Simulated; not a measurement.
```xyz
16
Lattice="-0.0098 5.1779 5.1779 5.1681 0.0000 5.1681 5.1681 5.1681 0.0000" Properties=species:S:1:pos:R:3 pbc="T T T"
Ga     0.1355    -0.1208    -0.1208
Ga     2.7048     2.4485    -0.1208
Ga     2.7048    -0.1208     2.4485
Ga     5.1721     2.5801     2.5801
Ga    -0.0974     2.6815     2.6815
Ga     2.5709     5.1813     2.8168
Ga     2.5709     2.8168     5.1813
Ga     4.9353     5.1813     5.1813
P      1.2884     1.2957     1.2957
P      3.8606     3.8915     1.2839
P      3.8606     1.2839     3.8915
P      6.4683     3.8915     3.8915
N      1.3168     3.9147     3.9147
N      3.8375     6.4354     3.9147
N      3.8375     3.9147     6.4354
P      6.4654     6.4549     6.4549
```

The mixing enthalpy is taken against the end members in the zinc blende type (which need not be the stable form of GaN), relaxed in the same cell and mesh.

Values marked by level come from PBE (plane waves to 420 eV, PAW); HSE06 (plane waves to 420 eV, PAW). Geometries and values that name no level are of the first. Spin–orbit coupling is left out; PBE gaps are too small against experiment. Its k-point mesh 4×4×4, Fermi–Dirac width 0.01 eV. HSE06 ran on meshes of its own (3×3×3); its edges and gaps are taken over the mesh and over extra points off it, mostly where PBE has its edges.

Question: Give the composition and order of this alloy cell, and its volume, bond lengths, mixing enthalpy and gap.

Answer: A 16-atom cell of Ga(P,N) started in the zinc blende structure, site fractions P 0.625, N 0.375, short-range order -0.07 among the nearest mixed sites (0 is random, a negative value favours unlike neighbours), space group R3m at the end, an ordered arrangement that its symmetry holds.
The volume per atom is 17.30 Å³, the Ga–P bonds (within 1.22 times the sum of covalent radii) is 2.327 Å on average, from 2.257 to 2.400 (20) and the Ga–N bonds (within 1.22 times the sum of covalent radii) is 2.110 Å on average, from 2.007 to 2.245 (12). The mixing enthalpy per site of the mixed sublattice is 452 meV and the departure of the mean lattice parameter from Vegard's line is +0.5 %. The PBE gap over the mesh and listed points off it is closed or nearly so and the HSE06 gap (3×3×3 mesh) comes out as closed.
